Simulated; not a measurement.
A periodic cell of AgCl (rock salt) whose third vector is tilted, so that it holds one planar fault; atoms relaxed along the normal.

```yaml
crystal:
  lattice:
    - [3.96807, 0.00000, 0.00000]
    - [0.00000, 3.96807, 0.00000]
    - [2.64538, 0.00000, 16.83508]
  atoms:
    - { symbol: Ag, position: [0.38231, 0.00000, 0.92654] }
    - { symbol: Cl, position: [0.94261, 0.00000, 0.08608] }
    - { symbol: Ag, position: [0.45102, 0.50000, 0.07346] }
    - { symbol: Cl, position: [0.89072, 0.50000, 0.91392] }
    - { symbol: Ag, position: [0.83247, 0.00000, 0.25129] }
    - { symbol: Cl, position: [0.72194, 0.00000, 0.41709] }
    - { symbol: Ag, position: [0.22349, 0.50000, 0.41477] }
    - { symbol: Cl, position: [0.33508, 0.50000, 0.24738] }
    - { symbol: Ag, position: [0.60985, 0.00000, 0.58523] }
    - { symbol: Cl, position: [0.49826, 0.00000, 0.75262] }
    - { symbol: Ag, position: [0.00086, 0.50000, 0.74871] }
    - { symbol: Cl, position: [0.11139, 0.50000, 0.58291] }
```

k-points: Γ-centred 7×7×2 mesh; occupations: Fermi-Dirac, 0.050 eV; spin polarisation not allowed. Spin-orbit coupling is left out.

Task: By how much is the crystal slipped, and what fault energy does PBE run with an electronic-structure code give against the unslipped cell?

Result: On the {100} plane the upper crystal moved by 8/12 of 1/2<110>, a shift of (2.65, 0.00) Å; the fault energy is 137 mJ/m² at the held height of the stack.
